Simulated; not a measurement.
Starting geometry of a relaxation of a model of amorphous In9Ga9Zn9O37Ca, as a machine-learned potential (CHGNet) left it. It is a model cell: composition and starting density were chosen by hand, and all elements were melted together.

```
CaGa9In9Zn9O37
1.0
    9.37268     0.00000     0.00000
    0.00000     9.37268     0.00000
    0.00000     0.00000     9.37268
In Ga Zn O Ca
9 9 9 37 1
Direct
  0.11506   0.54894   0.70759
  0.65975   0.87697   0.99258
  0.99984   0.69194   0.00607
  0.94835   0.34413   0.24468
  0.21981   0.13431   0.22370
  0.61670   0.23051   0.10828
  0.37437   0.42249   0.33686
  0.32489   0.76809   0.18980
  0.67135   0.38882   0.51694
  0.68423   0.56670   0.14401
  0.36732   0.08525   0.92542
  0.73217   0.66438   0.71869
  0.00347   0.03072   0.91503
  0.33550   0.27669   0.63460
  0.01337   0.20100   0.59828
  0.52619   0.46079   0.83909
  0.86710   0.35079   0.87445
  0.34553   0.73463   0.86170
  0.93811   0.94114   0.22577
  0.94214   0.87186   0.65941
  0.23710   0.40193   0.00427
  0.59219   0.01512   0.69381
  0.79158   0.08763   0.41481
  0.49318   0.06400   0.39434
  0.65386   0.79586   0.39332
  0.27698   0.94562   0.55719
  0.43743   0.66439   0.55401
  0.85991   0.97076   0.03876
  0.30896   0.95139   0.32142
  0.00368   0.12959   0.28686
  0.93325   0.65351   0.63204
  0.02643   0.47418   0.90266
  0.05442   0.84855   0.84751
  0.88307   0.30080   0.47334
  0.45067   0.43300   0.57476
  0.34696   0.37589   0.82811
  0.35348   0.09259   0.71775
  0.74048   0.86530   0.74765
  0.26344   0.72074   0.67988
  0.65666   0.62707   0.53003
  0.33859   0.21597   0.42451
  0.52240   0.65485   0.79854
  0.77408   0.67058   0.97139
  0.72275   0.43973   0.75779
  0.49245   0.88556   0.53154
  0.84797   0.87494   0.40805
  0.60249   0.41129   0.29275
  0.14558   0.34856   0.61096
  0.93347   0.18228   0.78614
  0.08204   0.78857   0.19088
  0.17539   0.37536   0.20462
  0.57948   0.74029   0.19317
  0.25423   0.62868   0.00570
  0.16787   0.10889   0.98947
  0.64876   0.06192   0.25333
  0.57255   0.44525   0.02810
  0.82967   0.29439   0.05774
  0.29858   0.62864   0.37468
  0.63849   0.15991   0.54862
  0.07510   0.01444   0.57500
  0.87077   0.55548   0.23211
  0.39470   0.88313   0.98411
  0.58224   0.08028   0.90833
  0.39285   0.20692   0.09120
  0.00962   0.67691   0.38993
```

Calculation: PBE, scalar-relativistic without spin-orbit coupling (plane waves to 420 eV, PAW). Sampling: the zone centre alone; Fermi-Dirac width 0.02 eV; no spin polarisation. The cell may change its volume and shape.

Bonds are counted up to In-In 3.12 Å, In-Ga 2.90 Å, In-Zn 2.90 Å, In-O 2.74 Å, In-Ca 3.50 Å, Ga-Ga 2.68 Å, Ga-Zn 2.68 Å, Ga-O 2.54 Å, Ga-Ca 3.28 Å, Zn-Zn 2.68 Å, Zn-O 2.38 Å, Zn-Ca 3.28 Å, O-O 1.58 Å, O-Ca 2.90 Å, Ca-Ca 3.87 Å. Two cations that share two anions don't count as bonded, nor two that share one unless they lie closer than In-In 3.04 Å, In-Ga 2.82 Å, In-Zn 2.82 Å, In-Ca 3.40 Å, Ga-Ga 2.61 Å, Ga-Zn 2.61 Å, Ga-Ca 3.19 Å, Zn-Zn 2.61 Å, Zn-Ca 3.19 Å, Ca-Ca 3.77 Å.

Problem. What does the relaxation do?

Solution. The energy falls by 16 meV/atom in 31 steps, and the largest force component goes from 0.33 to 0.018 eV/Å. The calculation finished and met its thresholds. The cell's shape changes much more than its volume: the cube becomes a skewed cell with lattice vectors (8.95, 0.30, 0.13), (0.30, 9.30, 0.29) and (0.13, 0.29, 9.89) Å, while the volume changes by -0.3 %, to 821.0 Å³ (the energy change holds a step of up to some meV/atom where a fresh plane-wave basis is taken at the new cell). Stress components of up to 0.1 GPa stay. Mean coordination at one set of cut-offs (metal atoms count anions alone where O, N, F or Cl are present): In 5.44 to 5.44, Ga 4.56 to 4.67, Zn 4.44 to 4.11, O 3.65 to 3.62, Ca 5.00 to 6.00.

Problem. Which 6 atoms move most, and how (Å, apart from the cell's own change and a common shift)?

Solution. 
```json
[
 {"atom": "O59", "dx": "0.78", "dy": "0.04", "dz": "0.24"},
 {"atom": "O34", "dx": "0.26", "dy": "0.58", "dz": "-0.01"},
 {"atom": "Zn26", "dx": "-0.14", "dy": "0.33", "dz": "-0.43"},
 {"atom": "In2", "dx": "0.01", "dy": "0.01", "dz": "-0.43"},
 {"atom": "Zn24", "dx": "-0.07", "dy": "-0.19", "dz": "-0.37"},
 {"atom": "Zn22", "dx": "-0.02", "dy": "-0.05", "dz": "-0.41"}
]
```
